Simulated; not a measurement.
Base system: HgSe in the zinc blende structure (space group F-43m, No. 216; a = 6.063 Å). Axes: x, y, z lie along the cube axes.

Computed with DFT with LDA, PAW potentials and a 420 eV plane-wave cutoff, without spin-orbit coupling.

Before the change:

Shortest interatomic distance: 2.625 Å
Pressure: 0.0 GPa
Band gap: zero

Now apply this change: the cell is stretched by 3.00 % along z with no lateral relaxation; the atoms relax in the strained cell.

Q: Estimate the effect on the shortest interatomic distance.

A: The shortest interatomic distance grows by 0.027 Å to 2.652 Å.

Q: How does this affect the pressure?

A: The pressure (mean of the normal stresses, compression positive) goes from zero to -1.6 GPa.

Q: How does this affect the energy relative to the base?

A: The energy goes up by 5.1 meV/atom.

Q: What happens to the band gap?

A: The band gap remains zero.

A case with no gap was solved on a k-mesh chosen for an insulator, which is coarse for it. With Hg present, leaving out spin-orbit coupling can change the band edges. Stability against distortions was not tested. The final runs are not spin-polarised. A zero or small gap of HgSe can be the functional's error rather than a property of the material.
